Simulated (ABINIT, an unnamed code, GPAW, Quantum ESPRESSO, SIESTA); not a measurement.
# GeO₂ (P4_2/mnm, 6 atoms in the cell) computed with different codes at matched settings

Self-consistent single point.

```
CELL_PARAMETERS angstrom
      4.33035     0.00000     0.00000
      0.00000     4.33035     0.00000
      0.00000     0.00000     2.82301
ATOMIC_POSITIONS crystal
  Ge 0.50000 0.50000 0.50000
  Ge 0.00000 0.00000 0.00000
  O  0.69423 0.69423 0.00000
  O  0.30577 0.30577 0.00000
  O  0.80577 0.19423 0.50000
  O  0.19423 0.80577 0.50000
```

Shared settings, as the unnamed code writes them: kpoints.mp_grid.grid = 2 2 2; scf.occupations.method = fermi_dirac; scf.occupations.width = 0.05 eV. Potentials and cutoffs stand in the table.

| code | model | pressure (GPa) | largest force (eV/Å) | gap on the mesh (eV) | cutoff |
|---|---|---|---|---|---|
| GPAW | PBE, GPAW PAW datasets PBE (gpaw-data 1.0.1) | – | 0.557 | 2.489 | 900 eV |
| unnamed code | PBE, default PAW files | 27.20 | 0.463 | 2.525 | default |
| SIESTA | GGA PBE, numerical atomic orbitals DZP, PseudoDojo PBE standard norm-conserving potentials (rewritten from UPF to PSML) | 38.84 | 0.551 | 2.179 | grid 400 Ry |
| ABINIT | PBE, PAW (JTH v2.0 PBE PAW) | 28.63 | 0.496 | 2.510 | 24 Ha |
| Quantum ESPRESSO | PBE, PseudoDojo standard norm-conserving (PBE) pseudopotentials | 27.18 | 0.445 | 2.537 | 85 Ry |

A dash marks a value that a program does not give, or that is left out as unsure.

Gaps are read on the mesh.

The spread over the programs that give each value: pressure within 11.66 GPa; largest force within 0.112 eV/Å; gap on the mesh within 0.358 eV.

SIESTA uses small atom-centred bases, whose incompleteness enters pressures, forces and empty levels differently from a plane-wave cutoff. The unnamed code's pressure is given at a fixed set of plane waves, as the other plane-wave codes print theirs; with its correction for the finite basis it is 28.06 GPa (the shift of 0.86 GPa shows how far the cutoff is from converged). The pressure of GPAW is left out: its cutoff lies under the one at which its stress was checked. In the pressure, SIESTA (by 11.64) and ABINIT (by 1.43) lie more than 1 GPa from the median of the plane-wave programs. In the gap, SIESTA (by 0.338) lies more than 0.12 eV from the median of the plane-wave programs.

On the base mesh (4 4 6) the same programs gave: the unnamed code pressure 26.52 GPa, gap on the mesh 2.580 eV; Quantum ESPRESSO pressure 26.62 GPa, gap on the mesh 2.591 eV; ABINIT pressure 27.99 GPa, gap on the mesh 2.566 eV; GPAW gap on the mesh 2.546 eV; SIESTA pressure 38.15 GPa, gap on the mesh 2.233 eV.

The values differ from the base mesh's, so the mesh still matters here: the table compares the programs at equal settings.

The starting cell comes from a database of computed structures (which also holds hypothetical and non-ambient phases and stackings), without a prior relaxation at this level. Its lattice was rescaled by a random factor within 2.5 % of one.

Left out of this page: CP2K (on another mesh).

Keys are those of the unnamed code.
